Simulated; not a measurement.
CaO under load (space group I4/mmm), the program with r2SCAN, rigid bands. Condition of this run: biaxial stress in (001) of 6.6 GPa (compression positive) (the target of the relaxation). Band gap 4.12 eV, N_c = 2.56e19 cm⁻³ and N_v = 1.06e20 cm⁻³ at 300 K, conductivity masses along z (a = (0.00, 2.33, 2.41) Å; b = (2.33, 0.00, 2.41) Å; c = (2.33, 2.33, 0.00) Å) of 0.444 mₑ (electrons) and 3.51 mₑ (holes). Take k_BT = 0.02585 eV.

Question: What thermal injection velocity √(2k_BT/πm) limits a ballistic channel along the direction named?

Answer: 8.07e6 cm/s for electrons and 2.87e6 cm/s for holes, a ratio of √(m_h/m_e) = 2.81, for dilute carriers.

Question: A film of it is 2 nm thick, with its normal along the direction named. Estimate the confinement energies in an infinite well.

Answer: ħ²π²/(2m t²) = 0.376 eV·nm²/(m/mₑ × t²) gives 212 meV for electrons and 26.8 meV for holes, so the gap would widen to about 4.36 eV. Finite barriers and nonparabolic bands lower this, and with several valleys or bands the heaviest mass along the normal sets the lowest level, not this average.

Question: Find the intrinsic carrier density and the intrinsic Fermi level.

Answer: n_i = √(N_c N_v) exp(−E_g/2k_BT) = 5.21e19 × exp(−79.68) = 1.3e-15 cm⁻³. The level lies (k_BT/2) ln(N_v/N_c) = 18 meV from mid-gap (positive towards the conduction band). Each 0.1 eV added to the gap lowers n_i by a factor of 6.9.

Rigid bands with the computed gap; masses take one relaxation time for all states. Spin-orbit coupling is left out; where it splits the top of the valence band, N_v and the p-type Seebeck coefficient come out somewhat high without it. Geometry: cell and atoms relaxed with PBEsol.
